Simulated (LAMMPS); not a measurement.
MD of V (bcc) at zero pressure, 4394 atoms, as a liquid; each row is its own run.

All values are model results, not measurements: classical MD, pair style eam/fs, file VFe_mm.eam.fs, run in LAMMPS.

```
T (K)  D(V) (cm²/s)
-----  ------------
1960        7.46e-6
2180        1.23e-5
2730        3.60e-5
3060        5.48e-5
3490        8.67e-5
```

Task: Fit an Arrhenius law, ln y = a + b / x, to these rows (x is the first column, y the second) and predict the run at x = 2400.

Result: Least squares gives a = -6.1909 and b = -11060. The slope times kB gives an activation energy of 0.95 eV. At x = 2400 the fit predicts 2.04e-5 cm²/s. The run itself gave (2.09 ± 0.03) × 10^-5 cm²/s, so the fit is 2.4 % low.

Caution (rows 1960; 2180; 2400; 2730; 3060): this liquid lies under the melting point of about 3120 K that EAM-type VFe_mm.eam.fs gives, so it is undercooled.

Errors of D are the spread over four groups of atoms in one short run; a floor of about 5 %, a picked value, is safer.
